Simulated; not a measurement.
We consider SnSe (Cmcm, No. 63, 4 atoms in the cell; start mp-2168; the high-temperature phase, held here in its symmetry; the room-temperature phase is Pnma), described by PBE-D3(BJ) (plane waves, PAW).

Rigid layers of the crystal as relaxed at this level are moved apart:

| run | layer repeat (Å) | energy against free layers (meV/Å²) | gap on the mesh (eV) |
|---|---|---|---|
| 1 | 5.824 | -37.18 | 0.259 |
| 2 | 6.024 | -35.36 | 0.183 |
| 3 | 6.424 | -28.20 | 0.103 |
| 4 | 7.024 | -17.78 | 0.243 |
| 5 | 9.024 | -3.72 | 0.784 |

The lowest energy of these points lies at the shortest layer repeat, 5.82 Å. No shorter one was run, so the points don't bracket the minimum.

Spin–orbit coupling is not included.

A start named mp-… is a Materials Project structure, which need not be a measured phase.
